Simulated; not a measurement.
Step 8 of a relaxation of a melt-quenched model of amorphous Si₂₆O₃₆C₈. It is a model cell: composition and starting density were chosen by hand, and all elements were melted together.

```yaml
crystal:
  lattice:
    - [10.02297, -0.08056, 0.15615]
    - [-0.08056, 10.15464, 0.07565]
    - [0.15615, 0.07565, 10.41222]
  atoms:
    - { symbol: Si, position: [0.53512, 0.99623, 0.37913] }
    - { symbol: Si, position: [0.25039, 0.57733, 0.05766] }
    - { symbol: Si, position: [0.74289, 0.83370, 0.66264] }
    - { symbol: Si, position: [0.75014, 0.92117, 0.17115] }
    - { symbol: Si, position: [0.14010, 0.45825, 0.63471] }
    - { symbol: Si, position: [0.27620, 0.31977, 0.08089] }
    - { symbol: Si, position: [0.92178, 0.08696, 0.62639] }
    - { symbol: Si, position: [0.71427, 0.62686, 0.20044] }
    - { symbol: Si, position: [0.24937, 0.71067, 0.69081] }
    - { symbol: Si, position: [0.77970, 0.26640, 0.13676] }
    - { symbol: Si, position: [0.20666, 0.15864, 0.59901] }
    - { symbol: Si, position: [0.13022, 0.64412, 0.43664] }
    - { symbol: Si, position: [0.53685, 0.76127, 0.57301] }
    - { symbol: Si, position: [0.66300, 0.25637, 0.39199] }
    - { symbol: Si, position: [0.63931, 0.54585, 0.93749] }
    - { symbol: Si, position: [0.04703, 0.37201, 0.07632] }
    - { symbol: Si, position: [0.93618, 0.14692, 0.93065] }
    - { symbol: Si, position: [0.55663, 0.54950, 0.44777] }
    - { symbol: Si, position: [0.83216, 0.54392, 0.62657] }
    - { symbol: Si, position: [0.28601, 0.83410, 0.94888] }
    - { symbol: Si, position: [0.68231, 0.36814, 0.72976] }
    - { symbol: Si, position: [0.91846, 0.53658, 0.40574] }
    - { symbol: Si, position: [0.60100, 0.98034, 0.90382] }
    - { symbol: Si, position: [0.28266, 0.11952, 0.30095] }
    - { symbol: Si, position: [0.40709, 0.19928, 0.81027] }
    - { symbol: Si, position: [0.06272, 0.96736, 0.14055] }
    - { symbol: O, position: [0.21568, 0.55659, 0.73334] }
    - { symbol: O, position: [0.48590, 0.88444, 0.48560] }
    - { symbol: O, position: [0.14449, 0.06098, 0.24357] }
    - { symbol: O, position: [0.41364, 0.72940, 0.67479] }
    - { symbol: O, position: [0.69893, 0.51967, 0.08632] }
    - { symbol: O, position: [0.16025, 0.30228, 0.64954] }
    - { symbol: O, position: [0.07837, 0.05787, 0.58977] }
    - { symbol: O, position: [0.71374, 0.76916, 0.13036] }
    - { symbol: O, position: [0.33687, 0.24281, 0.94918] }
    - { symbol: O, position: [0.57140, 0.13479, 0.45237] }
    - { symbol: O, position: [0.60160, 0.39590, 0.45069] }
    - { symbol: O, position: [0.67023, 0.94279, 0.31008] }
    - { symbol: O, position: [0.91925, 0.10895, 0.77982] }
    - { symbol: O, position: [0.41717, 0.41558, 0.63699] }
    - { symbol: O, position: [0.83813, 0.70465, 0.67223] }
    - { symbol: O, position: [0.84618, 0.61463, 0.28580] }
    - { symbol: O, position: [0.91143, 0.93496, 0.20133] }
    - { symbol: O, position: [0.68206, 0.89073, 0.79823] }
    - { symbol: O, position: [0.32854, 0.25181, 0.21550] }
    - { symbol: O, position: [0.20551, 0.80110, 0.81187] }
    - { symbol: O, position: [0.53812, 0.10674, 0.82911] }
    - { symbol: O, position: [0.30800, 0.11491, 0.71424] }
    - { symbol: O, position: [0.58494, 0.60787, 0.30250] }
    - { symbol: O, position: [0.64906, 0.38937, 0.89092] }
    - { symbol: O, position: [0.17243, 0.74457, 0.55613] }
    - { symbol: O, position: [0.99423, 0.29957, 0.94358] }
    - { symbol: O, position: [0.08707, 0.52769, 0.03822] }
    - { symbol: O, position: [0.98152, 0.48690, 0.66322] }
    - { symbol: O, position: [0.19474, 0.50235, 0.48697] }
    - { symbol: O, position: [0.88215, 0.22776, 0.54933] }
    - { symbol: O, position: [0.64930, 0.26126, 0.23636] }
    - { symbol: O, position: [0.82590, 0.95969, 0.59161] }
    - { symbol: O, position: [0.40797, 0.01718, 0.28672] }
    - { symbol: O, position: [0.20268, 0.71273, 0.30767] }
    - { symbol: O, position: [0.04460, 0.04531, 0.99956] }
    - { symbol: O, position: [0.27296, 0.16046, 0.45338] }
    - { symbol: C, position: [0.48471, 0.34867, 0.70846] }
    - { symbol: C, position: [0.91711, 0.35376, 0.34640] }
    - { symbol: C, position: [0.92252, 0.34338, 0.20788] }
    - { symbol: C, position: [0.70116, 0.02375, 0.04038] }
    - { symbol: C, position: [0.16910, 0.82388, 0.10293] }
    - { symbol: C, position: [0.84417, 0.26043, 0.42594] }
    - { symbol: C, position: [0.20567, 0.71763, 0.17493] }
    - { symbol: C, position: [0.77922, 0.14185, 0.01913] }
```

The numbers are results of PBE, scalar-relativistic without spin-orbit coupling (plane waves to 420 eV, PAW), not measurements. Sampling: the zone centre alone; Fermi-Dirac width 0.02 eV; no spin polarisation.

### Question
Give the forces on the atoms.

### Answer

| atom | Fx | Fy | Fz |
|---|---|---|---|
| Si1 | -0.22 | -0.10 | 0.01 |
| Si2 | 0.11 | 0.65 | -0.33 |
| Si3 | -0.13 | 0.11 | -0.05 |
| Si4 | -0.07 | -0.10 | 0.26 |
| Si5 | -0.01 | 0.00 | -0.06 |
| Si6 | 0.16 | 0.30 | -0.08 |
| Si7 | 0.11 | -0.03 | 0.06 |
| Si8 | -0.05 | -0.06 | 0.13 |
| Si9 | 0.09 | -0.01 | 0.39 |
| Si10 | 0.23 | -0.02 | 0.28 |
| Si11 | 0.18 | -0.07 | -0.02 |
| Si12 | 0.14 | 0.03 | 0.10 |
| Si13 | -0.10 | 0.07 | 0.06 |
| Si14 | -0.08 | 0.02 | 0.10 |
| Si15 | -0.03 | -0.06 | 0.13 |
| Si16 | 0.24 | 0.23 | -0.19 |
| Si17 | 0.25 | 0.14 | -0.24 |
| Si18 | 0.32 | 0.04 | 0.24 |
| Si19 | 0.01 | 0.18 | -0.12 |
| Si20 | 0.15 | -1.87 | 0.39 |
| Si21 | -0.55 | -0.10 | -0.06 |
| Si22 | 0.09 | -0.01 | -0.02 |
| Si23 | -0.20 | -0.51 | 0.07 |
| Si24 | 0.20 | 0.19 | -0.03 |
| Si25 | -0.09 | 0.17 | -0.07 |
| Si26 | 0.16 | 0.07 | -0.18 |
| O27 | 0.08 | -0.04 | -0.06 |
| O28 | 0.02 | -0.16 | -0.14 |
| O29 | -0.11 | -0.02 | 0.02 |
| O30 | 0.07 | -0.13 | -0.16 |
| O31 | -0.02 | -0.08 | 0.04 |
| O32 | -0.17 | -0.06 | 0.00 |
| O33 | -0.10 | 0.08 | -0.08 |
| O34 | 0.01 | 0.07 | 0.00 |
| O35 | 0.01 | 0.03 | -0.05 |
| O36 | 0.03 | -0.06 | 0.05 |
| O37 | -0.01 | -0.16 | -0.06 |
| O38 | 0.08 | 0.09 | -0.01 |
| O39 | -0.11 | 0.16 | 0.05 |
| O40 | 0.02 | -0.20 | -0.18 |
| O41 | -0.09 | -0.05 | 0.07 |
| O42 | -0.02 | -0.07 | -0.04 |
| O43 | -0.06 | -0.01 | -0.03 |
| O44 | -0.08 | -0.25 | 0.05 |
| O45 | -0.07 | -0.05 | -0.18 |
| O46 | -0.15 | 0.66 | -0.09 |
| O47 | -0.19 | 0.13 | 0.00 |
| O48 | 0.13 | 0.17 | -0.08 |
| O49 | -0.10 | 0.00 | 0.03 |
| O50 | 0.39 | 0.34 | -0.05 |
| O51 | -0.08 | -0.07 | -0.03 |
| O52 | -0.19 | 0.00 | 0.06 |
| O53 | 0.17 | -0.14 | 0.08 |
| O54 | -0.04 | 0.00 | 0.04 |
| O55 | -0.04 | 0.04 | -0.03 |
| O56 | -0.19 | 0.00 | -0.18 |
| O57 | -0.06 | -0.09 | -0.09 |
| O58 | 0.01 | -0.07 | 0.08 |
| O59 | -0.01 | 0.04 | 0.06 |
| O60 | -0.36 | 0.02 | -0.13 |
| O61 | -0.19 | 0.13 | 0.10 |
| O62 | -0.13 | 0.03 | -0.04 |
| C63 | 0.42 | 0.24 | -0.09 |
| C64 | 0.09 | 0.30 | 0.27 |
| C65 | -0.36 | -0.21 | -0.20 |
| C66 | -0.08 | 0.16 | -0.18 |
| C67 | 0.12 | 0.46 | -0.34 |
| C68 | 0.18 | -0.17 | 0.20 |
| C69 | 0.34 | -0.18 | 0.41 |
| C70 | -0.09 | -0.12 | 0.18 |
(forces in eV/Å)
